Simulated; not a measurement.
**A computed series for Sr: pressure series**

The parent structure is Sr in the hcp (Mg type) structure (space group P6_3/mmc, No. 194).

```yaml
crystal:
  lattice:
    - [4.18980, 0.00000, 0.00000]
    - [-2.09490, 3.62847, 0.00000]
    - [0.00000, 0.00000, 6.88573]
  atoms:
    - { symbol: Sr, position: [0.33333, 0.66667, 0.25000] }
    - { symbol: Sr, position: [0.66667, 0.33333, 0.75000] }
```

Cell and atoms are relaxed at each pressure.

Level of theory: PBEsol (plane waves to 420 eV, PAW, scalar-relativistic without spin-orbit coupling).

```tsv
pressure (GPa)	volume per atom (Å³/atom)
-2	66.558
-1	57.594
0	52.340
0.3	51.074
0.7	49.566
1.5	?
3	43.336
5	39.683
10	33.624
```

Problem. Fit the third-order Birch–Murnaghan form P(V) = (3B₀/2)[(V₀/V)^(7/3) − (V₀/V)^(5/3)]·[1 + (3/4)(B₀′ − 4)((V₀/V)^(2/3) − 1)] (squares taken in P) to the rows shown and predict the withheld row.

Solution. Least squares on the printed values gives V₀ = 52.274 Å³/atom, B₀ = 12.1 GPa, B₀′ = 3.1; this predicts 47.037 Å³/atom, and the run gives 47.038 Å³/atom, in agreement.

Load acts through the strain it causes; cell and atoms are relaxed under it. Stability against distortions was not tested. No other phases were tried under pressure. This is not the structure that Sr has at room temperature and ambient pressure.

The program is an electronic-structure code.
